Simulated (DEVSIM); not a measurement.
System: TiN/Al2O3/p-Si capacitor, at 400 K.

Layer 1 from the left is Al2O3, thickness (nm) 6.60. Layer 2 from the left is Si, thickness (nm) 14000, Na (cm⁻³) 1.8e14.

Metal gate on the left, work function 4.7 eV. Fixed charge at the semiconductor interface 1.2e12 cm⁻² (in units of +e); no interface traps.

The device is made up for the run: typed textbook-type constants, with dimensions and the other settings drawn at random. Values at 300 K; Nc and Nv go as T^1.5, mobilities as T to minus their exponent, the gap by Varshni's rule with the affinity fixed.

Al2O3: gap (eV) 6.8, affinity (eV) 1.35, permittivity 9. Si: gap (eV) 1.124, affinity (eV) 4.05, permittivity 11.7, Nc (cm⁻³) 2.86e19, Nv (cm⁻³) 3.1e19, Varshni α (eV/K) 0.000473, Varshni β (K) 636.

DEVSIM, 1D Poisson equation in equilibrium, Boltzmann statistics, complete ionisation; no quantum confinement or tunnelling. Metal contacts follow the ideal Schottky-Mott rule: no Fermi-level pinning, no interface dipoles.

Task: What does the simulation give for the threshold voltage (band bending 2φF), the flat-band voltage?

Result: threshold voltage (band bending 2φF) 0.07 V; flat-band voltage -0.18 V.
